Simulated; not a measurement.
Take KNbO3 (space group P4mm, No. 99; a = 3.975 Å, c = 4.110 Å) as the base. Axes: x, y, z lie along a, b, c of the conventional cell.

All numbers come from DFT with r2SCAN, PAW potentials and a 500 eV plane-wave cutoff, scalar-relativistic without spin-orbit coupling, earlier PAW set.

For the base:

```
Quantity                          Value
-----------------------------  --------
Shortest interatomic distance  184.3 pm
Band gap                        2.01 eV
Pressure                       0.00 GPa
```

Now apply this change: biaxial strain +0.52 %, plane normal [001], relaxed out of plane (Cartesian); in-plane vectors clamped, the third vector and the atoms free.

Task: What does the calculation give for the shortest interatomic distance, out-of-plane strain, band gap and pressure after the change?

Result: The shortest interatomic distance increases by 0.5 pm (184.3 pm → 184.8 pm); the out-of-plane strain is -0.59 %; the band gap decreases by 0.033 eV to 1.97 eV; the pressure (mean of the normal stresses, compression positive) goes from zero to -1.29 GPa.

Gaps are Kohn–Sham eigenvalue differences; semilocal functionals usually give less than the measured gap. Whether these cells are dynamically stable was not tested. This is not the structure that KNbO3 has at room temperature and ambient pressure.
